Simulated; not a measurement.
Structure of molten Ge19Se38Sb4 (periodic cell): The frame is taken from the liquid, at a set temperature of 1300 K (mean kinetic temperature of the stretch 1347 K), run with the CHGNet potential and a short-range wall. The volume is set by the preparation, not predicted. It is a model cell: composition and starting density were chosen by hand, and all elements were melted together. Levels lie close to the Fermi energy in this frame, and no moments were tried. The stretch lasted under a few ps.

```yaml
crystal:
  lattice:
    - [12.24468, 0.00000, 0.00000]
    - [0.00000, 12.24468, 0.00000]
    - [0.00000, 0.00000, 12.24468]
  atoms:
    - { symbol: Ge, position: [0.97571, 0.54022, 0.20025] }
    - { symbol: Ge, position: [0.59660, 0.71739, 0.03877] }
    - { symbol: Ge, position: [0.44822, 0.76293, 0.35996] }
    - { symbol: Ge, position: [0.36265, 0.08407, 0.00742] }
    - { symbol: Ge, position: [0.34006, 0.45019, 0.98995] }
    - { symbol: Ge, position: [0.84814, 0.32572, 0.45994] }
    - { symbol: Ge, position: [0.76064, 0.23838, 0.88064] }
    - { symbol: Ge, position: [0.79087, 0.95578, 0.33709] }
    - { symbol: Ge, position: [0.11080, 0.75457, 0.72987] }
    - { symbol: Ge, position: [0.48230, 0.02234, 0.38197] }
    - { symbol: Ge, position: [0.93387, 0.01596, 0.06836] }
    - { symbol: Ge, position: [0.57501, 0.43852, 0.59331] }
    - { symbol: Ge, position: [0.72505, 0.54434, 0.14790] }
    - { symbol: Ge, position: [0.12749, 0.02698, 0.84508] }
    - { symbol: Ge, position: [0.29835, 0.72853, 0.54516] }
    - { symbol: Ge, position: [0.07669, 0.24411, 0.52637] }
    - { symbol: Ge, position: [0.42115, 0.22630, 0.62282] }
    - { symbol: Ge, position: [0.00531, 0.30524, 0.77139] }
    - { symbol: Ge, position: [0.41042, 0.33297, 0.37028] }
    - { symbol: Se, position: [0.07570, 0.37368, 0.20731] }
    - { symbol: Se, position: [0.02074, 0.92678, 0.65643] }
    - { symbol: Se, position: [0.69082, 0.81074, 0.88705] }
    - { symbol: Se, position: [0.55226, 0.35596, 0.03726] }
    - { symbol: Se, position: [0.34281, 0.98837, 0.22433] }
    - { symbol: Se, position: [0.19119, 0.27134, 0.69510] }
    - { symbol: Se, position: [0.51338, 0.44562, 0.19462] }
    - { symbol: Se, position: [0.00055, 0.44588, 0.52871] }
    - { symbol: Se, position: [0.33954, 0.03569, 0.82171] }
    - { symbol: Se, position: [0.52789, 0.96447, 0.01085] }
    - { symbol: Se, position: [0.72933, 0.03542, 0.16954] }
    - { symbol: Se, position: [0.38298, 0.43223, 0.67330] }
    - { symbol: Se, position: [0.70267, 0.03412, 0.50906] }
    - { symbol: Se, position: [0.15393, 0.21198, 0.94444] }
    - { symbol: Se, position: [0.28137, 0.50717, 0.52554] }
    - { symbol: Se, position: [0.30789, 0.72910, 0.73784] }
    - { symbol: Se, position: [0.25878, 0.84241, 0.36458] }
    - { symbol: Se, position: [0.07058, 0.71565, 0.17382] }
    - { symbol: Se, position: [0.82812, 0.67737, 0.55624] }
    - { symbol: Se, position: [0.52683, 0.83080, 0.20708] }
    - { symbol: Se, position: [0.99715, 0.62081, 0.80976] }
    - { symbol: Se, position: [0.28768, 0.17435, 0.26373] }
    - { symbol: Se, position: [0.06102, 0.88701, 0.98518] }
    - { symbol: Se, position: [0.85041, 0.07347, 0.88979] }
    - { symbol: Se, position: [0.44726, 0.94997, 0.56339] }
    - { symbol: Se, position: [0.25718, 0.69164, 0.11807] }
    - { symbol: Se, position: [0.82139, 0.74206, 0.28653] }
    - { symbol: Se, position: [0.61672, 0.24152, 0.55980] }
    - { symbol: Se, position: [0.02722, 0.19777, 0.35327] }
    - { symbol: Se, position: [0.50561, 0.52893, 0.92802] }
    - { symbol: Se, position: [0.77147, 0.49208, 0.66070] }
    - { symbol: Se, position: [0.07496, 0.10697, 0.12590] }
    - { symbol: Se, position: [0.84960, 0.53250, 0.01219] }
    - { symbol: Se, position: [0.81791, 0.47759, 0.34198] }
    - { symbol: Se, position: [0.97915, 0.91893, 0.37519] }
    - { symbol: Se, position: [0.53285, 0.64733, 0.47861] }
    - { symbol: Se, position: [0.14700, 0.44008, 0.94525] }
    - { symbol: Se, position: [0.59659, 0.15368, 0.82074] }
    - { symbol: Sb, position: [0.27575, 0.49423, 0.19591] }
    - { symbol: Sb, position: [0.62321, 0.82706, 0.59556] }
    - { symbol: Sb, position: [0.84169, 0.86262, 0.69737] }
    - { symbol: Sb, position: [0.99219, 0.69905, 0.41049] }
```

All values below come from PBE-D3(BJ), scalar-relativistic without spin-orbit coupling, PAW (unnamed code default set, large-core Se) (plane waves to 420 eV). Sampling: one k-point at (1/4, 1/4, 1/4); Fermi-Dirac width 0.1 eV; no spin polarisation. One k-point is coarse where levels lie close to the Fermi energy, as here: forces can move by some tenths of an eV/Å on a denser mesh.

Q: What static pressure (without the ions' kinetic part) does the frame have on this sampling and cutoff?

A: -0.03 GPa

Q: What forces act on the atoms?

A: 
| atom | Fx | Fy | Fz |
|---|---|---|---|
| Ge1 | -0.77 | -0.61 | -0.47 |
| Ge2 | 0.58 | -0.31 | -0.61 |
| Ge3 | -1.10 | 0.81 | -0.17 |
| Ge4 | 0.37 | 0.04 | 0.19 |
| Ge5 | -1.13 | -0.84 | -0.03 |
| Ge6 | 0.22 | -0.36 | 0.48 |
| Ge7 | -0.81 | 1.53 | 0.03 |
| Ge8 | 0.07 | -0.49 | 0.07 |
| Ge9 | -0.30 | -0.78 | 0.59 |
| Ge10 | 0.94 | 0.75 | -0.16 |
| Ge11 | -2.70 | -1.22 | -1.01 |
| Ge12 | 1.39 | 0.56 | -0.51 |
| Ge13 | -0.95 | 0.77 | 1.08 |
| Ge14 | 0.42 | 0.10 | 0.20 |
| Ge15 | -0.11 | -0.79 | -0.21 |
| Ge16 | -0.17 | 1.19 | 1.17 |
| Ge17 | 0.10 | -0.70 | 0.11 |
| Ge18 | 0.67 | 0.38 | 0.46 |
| Ge19 | -0.30 | -0.50 | -0.18 |
| Se20 | 0.45 | 0.32 | -0.20 |
| Se21 | 2.25 | 0.61 | -0.80 |
| Se22 | -0.35 | -0.13 | 0.34 |
| Se23 | -0.04 | -0.68 | -1.03 |
| Se24 | -0.55 | 0.10 | 0.02 |
| Se25 | -0.46 | -0.29 | 0.05 |
| Se26 | 0.36 | 0.22 | 1.95 |
| Se27 | 0.59 | -1.26 | 0.41 |
| Se28 | -0.44 | -0.71 | -0.55 |
| Se29 | 0.28 | 0.20 | -0.24 |
| Se30 | 0.80 | -0.23 | 0.15 |
| Se31 | -0.16 | 0.24 | 0.67 |
| Se32 | 0.24 | -1.05 | -0.73 |
| Se33 | -0.87 | 0.26 | 0.14 |
| Se34 | 0.00 | -0.27 | -0.39 |
| Se35 | -0.04 | 0.19 | 0.95 |
| Se36 | 0.11 | 0.00 | 0.12 |
| Se37 | 0.13 | 0.31 | -0.03 |
| Se38 | -0.72 | 0.27 | 0.98 |
| Se39 | 0.48 | 0.54 | -0.90 |
| Se40 | 0.48 | 0.50 | -0.36 |
| Se41 | 0.42 | 0.69 | 0.47 |
| Se42 | 0.19 | -0.59 | -0.58 |
| Se43 | 0.90 | -1.43 | -0.05 |
| Se44 | -0.84 | -0.34 | 0.52 |
| Se45 | -0.11 | 0.33 | -0.39 |
| Se46 | -0.75 | -0.07 | -0.70 |
| Se47 | -0.22 | 0.51 | -0.32 |
| Se48 | -0.49 | -0.59 | -0.78 |
| Se49 | 0.49 | 0.57 | -0.65 |
| Se50 | -0.57 | -0.20 | -0.04 |
| Se51 | 2.17 | 2.25 | 0.95 |
| Se52 | 1.25 | -0.31 | -0.38 |
| Se53 | -0.35 | 0.83 | -1.23 |
| Se54 | 1.08 | 0.87 | 0.28 |
| Se55 | 0.40 | -0.69 | 0.92 |
| Se56 | -0.34 | 0.24 | -0.98 |
| Se57 | -0.38 | 0.15 | -0.04 |
| Sb58 | 0.00 | -0.66 | 0.82 |
| Sb59 | -0.21 | 0.43 | -0.28 |
| Sb60 | -1.72 | -1.11 | 0.92 |
| Sb61 | 0.15 | 0.42 | -0.02 |
(forces in eV/Å)
